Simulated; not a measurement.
## Fault energy of cubic C on sliding a {111} shuffle plane along <112>

Cell of 6 layers at fixed height, atoms free along the normal alone. Materials are held in the type named, stable or not.

These are PBE (plane waves to 420 eV, PAW) values and carry that method's errors. Scalar-relativistic, without spin–orbit coupling; PBE gaps are too small against experiment.

```tsv
slide (a/6<112>)	γ (mJ/m²)
0.2	981
0.4	3699
0.5	5463
0.6	…
0.8	8872
1.25	…
1.5	9784
1.75	11360
```

Question: Some entries are withheld; supply them.

Answer: 
- 1.25, γ (mJ/m²): 9147
- 0.6, γ (mJ/m²): 7159
